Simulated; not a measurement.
Here is the system:

```xyz
2
Lattice="0.0000 3.2046 3.2690 3.2046 0.0000 3.2690 3.2046 3.2046 0.0000" Properties=species:S:1:pos:R:3 pbc="T T T"
Te     0.0000     0.0000     0.0000
Sn     3.2046     3.2046     3.2690
```

No spin polarisation.

The values are results of Kohn–Sham DFT with the PBE functional, run with PAW and 420 eV plane waves, no spin-orbit coupling, earlier PAW set, not measurements. k-mesh 13×13×13 (Γ-centred); smearing 0.05 eV (Fermi–Dirac).

Question: What band gap does the calculation give?

Answer: 0.09 eV.

Question: Predict the gap character.

Answer: Direct at N.

Spin-orbit coupling, missing from the scalar runs, can matter with Te. The cells carry an imposed strain or load. Whether these cells are dynamically stable was not tested. The cell was made from SnTe in the rock salt structure (space group Fm-3m, No. 225) by this change: uniaxial strain ε_zz = +2.01 %. The zero or small gap of SnTe can change with the level of theory.
